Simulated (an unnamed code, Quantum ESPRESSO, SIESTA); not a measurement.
**LaSi3Ru (I4mm, 5 atoms in the cell) computed with different codes at matched settings**

Self-consistent single point.

```
LaSi3Ru
1.0
   -2.13273     2.13273     4.98224
    2.13273    -2.13273     4.98224
    2.13273     2.13273    -4.98224
La Si Ru
1 3 1
Cartesian
  0.00000   0.00000   9.95740
  0.00000   0.00000   4.16246
  2.13273   0.00000   2.59734
  0.00000   2.13273   2.59734
  0.00000   0.00000   6.53320
```

Shared settings, as the unnamed code writes them: kpoints.mp_grid.grid = 3 3 3; scf.occupations.method = gaussian; scf.occupations.width = 0.05 eV. Potentials and cutoffs stand in the table.

```json
[
 {"code": "Quantum ESPRESSO", "model": "PBEsol, GBRV 1.5 ultrasoft (PBESOL) pseudopotentials", "pressure (GPa)": "-2.81", "largest force (eV/Å)": "0.199", "cutoff": "40 Ry"},
 {"code": "unnamed code", "model": "PBEsol, PAW files made with PBE", "pressure (GPa)": "-2.83", "largest force (eV/Å)": "0.192", "cutoff": "default"},
 {"code": "SIESTA", "model": "GGA PBEsol, numerical atomic orbitals DZP, PseudoDojo PBEsol standard norm-conserving potentials (rewritten from UPF to PSML)", "pressure (GPa)": "-0.95", "largest force (eV/Å)": "0.204", "cutoff": "grid 400 Ry"}
]
```

Size of the force on each atom (eV/Å): Sizes of forces hide their directions.

```
code                La1    Si2    Si3    Si4    Ru5
----------------  -----  -----  -----  -----  -----
Quantum ESPRESSO  0.091  0.171  0.060  0.060  0.199
unnamed           0.085  0.173  0.052  0.052  0.192
SIESTA            0.204  0.141  0.123  0.123  0.182
```

On the unnamed code's run: spin polarisation is off.

The spread over the programs that give each value: pressure within 1.88 GPa; largest force within 0.012 eV/Å.

SIESTA uses small atom-centred bases, whose incompleteness enters pressures, forces and empty levels differently from a plane-wave cutoff. The unnamed code's pressure is given at a fixed set of plane waves, as the other plane-wave codes print theirs; with its correction for the finite basis it is -2.79 GPa. In the pressure, SIESTA (by 1.88) lies more than 1 GPa from the median of the plane-wave programs. In the force vectors, SIESTA (by 0.116) lies more than 0.08 eV/Å from the median of the plane-wave programs.

On the base mesh (9 9 9) the same programs gave: the unnamed code pressure -3.01 GPa; Quantum ESPRESSO pressure -3.00 GPa; SIESTA pressure -1.28 GPa. The forces above are not converged with the 3 3 3 mesh: on 9 9 9, the unnamed code's force falls from 0.173 to 0.088 eV/Å on Si2 and from 0.085 to 0.014 eV/Å on La, and both change direction. The tables compare the programs at one coarse mesh and don't give the crystal's true forces.

The starting cell comes from a database of computed structures (which also holds hypothetical and non-ambient phases and stackings), without a prior relaxation at this level.

Keys are those of the unnamed code.
